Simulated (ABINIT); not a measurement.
**What a tighter setting buys: ngkpt, RuSi (P2_13, 8 atoms in the cell)**

Cell: a = 4.7320 Å, b = 4.7320 Å, c = 4.7320 Å, α = 90.00°, β = 90.00°, γ = 90.00°.

Level of theory: PBE, norm-conserving pseudopotentials (PseudoDojo nc-sr-05 PBE standard) (plane waves; ABINIT).

Base settings: pseudos = [Si.upf, Ru.upf]; ecut = 42 Ha; occopt = 7; tsmear = 0.00183747 Ha; ngkpt = 3 3 3; nshiftk = 1; shiftk = 0 0 0; potentials = PseudoDojo nc-sr-05 PBE standard; nband = 51; kptopt = 1.

Misses are taken against the tightest run, 5 5 5, which need not be fully converged itself. The energy is the free energy per atom.

The count of work is k-points × plane waves × bands × iterations; it is no time, and leaves out set-up, grids and terms that scale otherwise. Core times come from one kind of shared machine and are given to one figure; runs under 30 s give none.

The starting cell has typed, rounded lattice constants, without a prior relaxation at this level. Its lattice was rescaled by a random factor within 2.5 % of one.

The runs (ngkpt): 1 1 1 | 2 2 2 | 3 3 3 | 5 5 5.

Task: Which is the coarsest setting among those run that, with all tighter ones, holds the energy within 20 meV/atom of the reference, and what does it save?

Result: 3 3 3, off by 5.9 meV/atom; it needs 0.36 of the reference's count of work and about 0.3 of the reference's time.

Task: For at most 0.5 times the reference's count of work, which run misses the energy least?

Result: 3 3 3, with a miss of 5.9 meV/atom at a count of 0.36.

```csv
ngkpt,energy less reference (meV/atom),pressure less reference (GPa),largest difference in the force on any atom (eV/Å),count of work / reference,core time / reference (rough)
1 1 1,498.17,6.20,0.802,0.045,–
2 2 2,21.93,0.57,0.061,0.20,0.2
3 3 3,-5.90,-0.06,0.038,0.36,0.3
5 5 5,0.00,0.00,0.000,1.0,1
```

The last two settings still differ by 5.9 meV/atom, so the table cannot show that the reference is converged.
